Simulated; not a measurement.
Subject: the energy of one form of HC over another. Both are molecular crystals of cyclobutadiene, C₄H₄, with four rectangular molecules in the cell, packed differently. The value is E(A) − E(B), in meV per atom.

A: HC (Pccn), 32 atoms in the cell; this is a structure built by hand that this text hasn't matched to a measured one, k-point mesh 5×5×5 on the run's own vectors.
```yaml
crystal:
  lattice:
    - [-6.76020, 0.00000, 0.00000]
    - [0.00000, 0.00000, -6.25766]
    - [0.00000, -7.30567, 0.00000]
  atoms:
    - { symbol: C, position: [0.14842, 0.53823, 0.01178] }
    - { symbol: C, position: [0.98442, 0.40803, 0.11722] }
    - { symbol: C, position: [0.85158, 0.46177, 0.98822] }
    - { symbol: C, position: [0.01558, 0.59197, 0.88278] }
    - { symbol: H, position: [0.30512, 0.56810, 0.03352] }
    - { symbol: H, position: [0.98023, 0.31562, 0.24319] }
    - { symbol: H, position: [0.69488, 0.43190, 0.96648] }
    - { symbol: H, position: [0.01977, 0.68438, 0.75681] }
    - { symbol: C, position: [0.85158, 0.96177, 0.51178] }
    - { symbol: C, position: [0.01558, 0.09197, 0.61722] }
    - { symbol: C, position: [0.14842, 0.03823, 0.48822] }
    - { symbol: C, position: [0.98442, 0.90803, 0.38278] }
    - { symbol: H, position: [0.69488, 0.93190, 0.53352] }
    - { symbol: H, position: [0.01977, 0.18438, 0.74319] }
    - { symbol: H, position: [0.30512, 0.06810, 0.46648] }
    - { symbol: H, position: [0.98023, 0.81562, 0.25681] }
    - { symbol: C, position: [0.64842, 0.46177, 0.51178] }
    - { symbol: C, position: [0.48442, 0.59197, 0.61722] }
    - { symbol: C, position: [0.35158, 0.53823, 0.48822] }
    - { symbol: C, position: [0.51558, 0.40803, 0.38278] }
    - { symbol: H, position: [0.80512, 0.43190, 0.53352] }
    - { symbol: H, position: [0.48023, 0.68438, 0.74319] }
    - { symbol: H, position: [0.19488, 0.56810, 0.46648] }
    - { symbol: H, position: [0.51977, 0.31562, 0.25681] }
    - { symbol: C, position: [0.35158, 0.03823, 0.01178] }
    - { symbol: C, position: [0.51558, 0.90803, 0.11722] }
    - { symbol: C, position: [0.64842, 0.96177, 0.98822] }
    - { symbol: C, position: [0.48442, 0.09197, 0.88278] }
    - { symbol: H, position: [0.19488, 0.06810, 0.03352] }
    - { symbol: H, position: [0.51977, 0.81562, 0.24319] }
    - { symbol: H, position: [0.80512, 0.93190, 0.96648] }
    - { symbol: H, position: [0.48023, 0.18438, 0.75681] }
```

B: HC (P2₁/c), 32 atoms in the cell; this is a structure built by hand that this text hasn't matched to a measured one, k-point mesh 7×5×4 on the run's own vectors.
```xyz
32
Lattice="0.0000 -5.1192 0.0000 -6.2763 0.0000 -0.2428 0.8853 0.0000 -9.2953" Properties=species:S:1:pos:R:3 pbc="T T T"
C     -4.9528    -0.4446    -3.3144
C     -4.7105    -4.2642    -3.0407
C     -4.0191    -4.6752    -1.6977
C     -4.2616    -0.8556    -1.9714
H     -5.3933    -0.9892    -4.1462
H     -4.8868    -3.3210    -3.5481
H     -3.5783    -4.1306    -0.8661
H     -4.0853    -1.7989    -1.4641
C     -0.4382    -4.6746    -6.2237
C     -0.6805    -0.8550    -6.4974
C     -1.3719    -0.4440    -7.8404
C     -1.1295    -4.2636    -7.5667
H      0.0022    -4.1300    -5.3919
H     -0.5043    -1.7982    -5.9901
H     -1.8127    -0.9886    -8.6721
H     -1.3058    -3.3204    -8.0741
C     -0.8809    -3.0042    -1.5761
C     -1.1232    -1.7046    -1.8498
C     -1.8146    -2.1156    -3.1928
C     -1.5721    -3.4152    -2.9191
H     -0.4404    -3.5488    -0.7443
H     -0.9469    -0.7614    -1.3424
H     -2.2553    -1.5710    -4.0244
H     -1.7484    -4.3585    -3.4264
C     -4.5101    -2.1150    -7.9621
C     -4.2679    -3.4146    -7.6884
C     -3.5764    -3.0036    -6.3454
C     -3.8189    -1.7040    -6.6191
H     -4.9506    -1.5704    -8.7939
H     -4.4441    -4.3578    -8.1958
H     -3.1357    -3.5482    -5.5137
H     -3.6426    -0.7607    -6.1118
```

Computed with an electronic-structure code (plane waves, PAW), the program's default PAW set, cutoff 420 eV, 500 eV for r2SCAN. The structures are at rest with PBE+D3(BJ); other levels are single points on them. HSE06 runs on coarser k-point meshes, mended by the PBE difference between the two meshes. Neutral cells; Fermi-Dirac smearing of at most 0.05 eV in the solids, energies taken to zero width. The lattices are those relaxed with PBE+D3(BJ), so at other levels the solids can be strained, which adds to the spread. Larger cells are relaxed from a start prepared with the learned potential CHGNet, on a coarser mesh till forces fall under 0.03 eV/Å, which some starts already meet. A dispersion term (D3(BJ), or D4 for r2SCAN) was computed beside these levels and is taken off wherever the name lacks it. Nuclei at rest; no vibrational terms. Cells are local rest points, mostly with their start's symmetry.

Q: Predict the value from PBE+D3(BJ).

A: 3 meV/atom for A less B, too close to call.

Q: What do the other levels give, and how wide is the spread?

A: 
```csv
Level,value (meV/atom),less PBE+D3(BJ)
PBE,1,-2
r2SCAN,4,1
HSE06,-1,-4
```

The levels shown span 5 meV/atom, from HSE06 (-1) to r2SCAN (4).

The program is a code for electronic structure.
